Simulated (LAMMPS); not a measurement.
LAMMPS 22 Jul 2025, classical MD, BKS: SiO2, 5184 atoms.

| Item | Result |
|---|---|
| task | MD, nve |
| potential | BKS |
| copies of the repeat unit | 6×6×6 |
| shape (slab and sphere leave vacuum in the box) | bulk |
| steps | 200 |
| timestep | 1 fs |
| neighbor skin | 2 Å |
| neigh_modify | every 1 delay 0 check yes |
| thermo | 50 |
| pair cutoff | 8 Å |
| newton | on (default) |
| atom_modify sort (bins of 2 Å where set) | 1000 (default) |
| comm_style | brick (default) |
| box | 43.8 × 43.8 × 43.8 Å |
| start | generated ideal β-cristobalite lattice, warmed in an untimed run |

All runs start from one configuration, warmed at this fixed volume for 1000 steps under a thermostat at 300 K. The reference run has a mean temperature of 299 K and a mean pressure of -0.2 GPa.

The reference run has kspace_style = pppm, kspace_accuracy = 1e-08, kspace_modify order 7; it is not itself proven converged. Single runs; times are not shown.

Settings tried, all else as in the reference:
- kspace_style = msm, kspace_accuracy = 0.0001, kspace_modify not set
- kspace_style = pppm/stagger, kspace_accuracy = 0.0001, kspace_modify order 5 diff ik (default)
- kspace_style = ewald, kspace_accuracy = 0.0001, kspace_modify not set

Question: Which settings reproduce the reference to 0.10 meV/atom in energy, 1.0 meV/Å in forces on 48 atoms (largest component)?

Answer: Within it: kspace_style = msm, kspace_accuracy = 0.0001, kspace_modify not set. Outside: kspace_style = ewald, kspace_accuracy = 0.0001, kspace_modify not set; kspace_style = pppm/stagger, kspace_accuracy = 0.0001, kspace_modify order 5 diff ik (default).

| setting | k-space grid | energy against the reference | difference in forces on 48 atoms (largest component) |
|---|---|---|---|
| the reference | 135×135×135 | — | — |
| kspace_style = msm, kspace_accuracy = 0.0001, kspace_modify not set | 16×16×16 | +0.016 meV/atom | 0.12 meV/Å |
| kspace_style = ewald, kspace_accuracy = 0.0001, kspace_modify not set | — | +0.20 meV/atom | 2.0 meV/Å |
| kspace_style = pppm/stagger, kspace_accuracy = 0.0001, kspace_modify order 5 diff ik (default) | 30×30×30 | +0.43 meV/atom | 1.6 meV/Å |

Total energies are compared; such shifts often cancel in part in energy differences. MSM sets its own Coulomb cutoff to reach the accuracy. Energies and forces are those of the first step; by LAMMPS's own estimate the reference reaches a relative force accuracy of 4e-07. The tolerance is a choice made for this comparison.
